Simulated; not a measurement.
```xyz
24
Lattice="3.9281 0.0000 0.0000 -1.9640 3.4018 0.0000 0.0000 0.0000 40.4375" Properties=species:S:1:pos:R:3 pbc="T T T"
Ga     0.0000     2.2679     0.0499
As     0.0000     2.2679     2.5331
Ga     1.9640     1.1339     3.4208
As     1.9640     1.1339     5.9060
Ga     0.0000     2.2679     6.7945
As     0.0000     2.2679     9.2799
Ga     1.9640     1.1339    10.1683
As     1.9640     1.1339    12.6536
Ga     0.0000     2.2679    13.5421
As     0.0000     2.2679    16.0272
Ga     1.9640     1.1339    16.9163
As     1.9640     1.1339    19.3994
Al     0.0000     2.2679    20.2789
As     0.0000     2.2679    22.7596
Al     1.9640     1.1339    23.6466
As     1.9640     1.1339    26.1256
Al     0.0000     2.2679    27.0123
As     0.0000     2.2679    29.4913
Al     1.9640     1.1339    30.3780
As     1.9640     1.1339    32.8570
Al     0.0000     2.2679    33.7437
As     0.0000     2.2679    36.2228
Al     1.9640     1.1339    37.1084
As     1.9640     1.1339    39.5911
```

Methods: PBE (plane waves to 420 eV, PAW); HSE06 (plane waves to 420 eV, PAW). Geometries and values that name no level are of the first. No spin–orbit coupling; PBE gaps are too small against experiment. Its k-point mesh 9×9×1, Fermi–Dirac width 0.01 eV. HSE06 ran on meshes of its own (6×6×3); its edges and gaps are taken over the mesh and over extra points off it, mostly where PBE has its edges.

**Question.** This cell holds two materials in layers. Name them, and give its gap and band alignment.

**Answer.** A (0001) superlattice of 6 layers of GaAs and 6 of AlAs (both in the wurtzite type), in-plane lattice that of GaAs strained by -3 %; the cell holds Ga6As12Al6 (GaAs and AlAs held in this type, which need not be the stable form). Offsets are the edge of AlAs less that of GaAs.
strain of bulk GaAs held on this lattice, in plane and along the normal: -3.00 %, then +1.11 %
strain of bulk AlAs held on this lattice, in plane and along the normal: -2.82 %, then +1.34 %
PBE gap of the superlattice over the mesh and listed points off it: 0.71 eV
valence offset, AlAs less GaAs (PBE): -0.45 eV
valence offset, AlAs less GaAs (HSE06 edges on the PBE line-up): -0.50 eV
conduction offset, AlAs less GaAs (HSE06 edges on the PBE line-up): +0.49 eV
alignment (HSE06 edges on the PBE line-up): type I (straddling)
